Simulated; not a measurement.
fcc Pd (1 1 1) on rutile TiO2 (1 0 1) (film strained to the substrate, started from cuts of the bulks and a machine-learned relaxation; slabs Ti10O24 and Pd16, which can lie off the formulas)

A periodic stack without vacuum, fcc Pd (1 1 1) on rutile TiO2 (1 0 1) (film strained to the substrate, started from cuts of the bulks and a machine-learned relaxation; slabs Ti10O24 and Pd16, which can lie off the formulas): substrate slab Ti10O24, film Pd16, surface cells [[0, 1], [-1, 0]] and [[-2, 2], [-1, -1]], film strained by -3.9 and -1.2 %, outermost planes O/O and Pd/Pd as cut, which need not be the usual terminations; the oxide slab is oxygen-rich, with 24 O to 10 Ti.

The start was prepared with a machine-learned potential, and the result is one local minimum, with the in-plane cell held and forces under 0.04 eV/Å; the film has not kept flat fcc (1 1 1) layers: alternate rows of Pd atoms lie at clearly different heights, in a stacking closer to hcp, so its name describes the starting cut only.

Computed with PBE (plane waves to 420 eV, PAW). No spin–orbit coupling; the runs are not spin-polarised; PBE gaps are too small against experiment. Its k-point mesh 5×6×1, Fermi–Dirac width 0.05 eV.

```
Item                                                                                        Value
--------------------------------------------------------------------------------  ---------------
interface area                                                                            25.6 Å²
period                                                                                    23.72 Å
heights between the nearest atoms of the two slabs at the two interfaces          0.61 and 0.61 Å
O–Pd contacts across the interfaces within 1.22 times the sum of covalent radii   14, mean 2.09 Å
Pd–Ti contacts across the interfaces within 1.22 times the sum of covalent radii  10, mean 3.35 Å
```

```yaml
crystal:
  lattice:
    - [5.50863, -0.00011, -0.05540]
    - [0.00006, 4.64356, -0.03766]
    - [-1.62117, 0.18734, 23.73271]
  atoms:
    - { symbol: Ti, position: [0.20504, 0.00163, 0.09808] }
    - { symbol: Ti, position: [0.71007, 0.50592, 0.11326] }
    - { symbol: O, position: [0.69707, 0.67622, 0.01800] }
    - { symbol: O, position: [0.94526, 0.24980, 0.07477] }
    - { symbol: O, position: [0.20316, 0.80535, 0.03105] }
    - { symbol: O, position: [0.44984, 0.29232, 0.07606] }
    - { symbol: Ti, position: [0.53075, 0.01319, 0.21085] }
    - { symbol: Ti, position: [0.07086, 0.51746, 0.21124] }
    - { symbol: O, position: [0.01420, 0.72302, 0.13845] }
    - { symbol: O, position: [0.25805, 0.22220, 0.17941] }
    - { symbol: O, position: [0.51602, 0.81658, 0.13822] }
    - { symbol: O, position: [0.75767, 0.31935, 0.17958] }
    - { symbol: Ti, position: [0.87233, 0.01852, 0.31130] }
    - { symbol: Ti, position: [0.37538, 0.51813, 0.32293] }
    - { symbol: O, position: [0.34239, 0.71908, 0.24381] }
    - { symbol: O, position: [0.57978, 0.21348, 0.28439] }
    - { symbol: O, position: [0.84101, 0.82293, 0.24347] }
    - { symbol: O, position: [0.07955, 0.32435, 0.28434] }
    - { symbol: Ti, position: [0.17515, 0.01709, 0.42304] }
    - { symbol: Ti, position: [0.71524, 0.51290, 0.42349] }
    - { symbol: O, position: [0.66631, 0.71341, 0.34991] }
    - { symbol: O, position: [0.90373, 0.21902, 0.39048] }
    - { symbol: O, position: [0.16647, 0.82447, 0.34990] }
    - { symbol: O, position: [0.40513, 0.32304, 0.39080] }
    - { symbol: Ti, position: [0.53591, 0.00602, 0.52105] }
    - { symbol: Ti, position: [0.04109, 0.50174, 0.53622] }
    - { symbol: O, position: [0.98808, 0.72228, 0.45489] }
    - { symbol: O, position: [0.23188, 0.22319, 0.49585] }
    - { symbol: O, position: [0.48843, 0.81945, 0.45472] }
    - { symbol: O, position: [0.73004, 0.31671, 0.49609] }
    - { symbol: O, position: [0.30087, 0.74997, 0.55954] }
    - { symbol: O, position: [0.54899, 0.17617, 0.61635] }
    - { symbol: O, position: [0.79630, 0.79261, 0.55824] }
    - { symbol: O, position: [0.04293, 0.30569, 0.60324] }
    - { symbol: Pd, position: [0.07407, 0.44497, 0.68279] }
    - { symbol: Pd, position: [0.57483, 0.43461, 0.68348] }
    - { symbol: Pd, position: [0.81600, 0.89541, 0.64257] }
    - { symbol: Pd, position: [0.30416, 0.89051, 0.64212] }
    - { symbol: Pd, position: [0.09996, 0.94326, 0.74655] }
    - { symbol: Pd, position: [0.59973, 0.93385, 0.74603] }
    - { symbol: Pd, position: [0.86129, 0.44420, 0.78560] }
    - { symbol: Pd, position: [0.35901, 0.44407, 0.78561] }
    - { symbol: Pd, position: [0.14616, 0.44326, 0.88778] }
    - { symbol: Pd, position: [0.64640, 0.43385, 0.88830] }
    - { symbol: Pd, position: [0.88710, 0.94409, 0.84871] }
    - { symbol: Pd, position: [0.38484, 0.94420, 0.84872] }
    - { symbol: Pd, position: [0.17200, 0.94500, 0.95152] }
    - { symbol: Pd, position: [0.67124, 0.93461, 0.95086] }
    - { symbol: Pd, position: [0.94188, 0.39055, 0.99220] }
    - { symbol: Pd, position: [0.43004, 0.39547, 0.99175] }
```
